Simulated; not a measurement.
## Fault energy along a straight shift: bcc Ta, (110) plane

A periodic column of 6 atoms of bcc Ta, 14.1 Å high, is shifted on one (110) plane along ½⟨111⟩ by a part s of the full lattice translation (2.87 Å), the usual slip system of bcc metals. Atoms relax along the normal alone. The height of the cell is held, which stores elastic energy in the column and can raise γ by a tenth or more near the midpoint. γ counts from the perfect crystal, is rounded to 10 mJ/m² and is symmetric about s = 0.5. Two Fourier terms, γ = A·sin²(πs) + B·sin²(2πs), make γ/x = (A + 4B) - 4B·x a line in x = sin²(πs), since sin²(2πs) = 4x(1 - x). Level of theory: PBE (plane waves to 420 eV, PAW). All rows share a 15×15×3 k mesh and Fermi-Dirac smearing of 0.1 eV (energies taken to zero smearing), without spin polarisation or spin-orbit coupling. Tilting the cell moves the k points along the normal.

```
s         x  γ/x (J/m²)  γ (mJ/m²)
----  -----  ----------  ---------
0.10  0.095        1.16        110
0.16  0.232        1.03        240
0.22  0.406        0.91        370
0.28  0.594        0.84        500
0.34  0.768        0.79        610
0.50  1.000           ?          ?
```

**Question.** Using a straight line, estimate the missing γ/x at x = 1.000 from the other rows, showing the fit.

**Answer.** With u = x - 0.42, the rows have u = -0.32500, -0.18800, -0.01400, 0.17400, 0.34800. Means: u -0.0010000, γ/x 0.946. About the means, the sum of products is -0.15757 and the sum of squares of u is 0.29254; the slope is their ratio. Least squares gives γ/x = 0.945 - 0.539·u. Residuals (row less fit): 0.040, -0.016, -0.043, -0.011, 0.033; standard error 0.040 (degrees of freedom: 3). The slope is -4B, so B = 0.13 J/m². At the withheld row, u = 0.58000, so γ/x = 0.945 - 0.539 × 0.58000 = 0.632 J/m². The calculation gives 0.74 J/m², 0.108 J/m² above the prediction (25.7 % of the range of γ/x in the table). The row lies outside the fitted rows, so this is an extrapolation.

A run at s = 0.41 isn't shown. The withheld row is the midpoint of the path, where γ/x = γ = A; a path off this straight line can cost less. Only series are tabulated that rise all the way to the midpoint and whose fitted rows scatter about the line by under 15 % of the table's range (standard error). Where residuals curve, a third Fourier term may be missing.

Each row is one calculation, so residuals can be the form's limits or numerical noise.
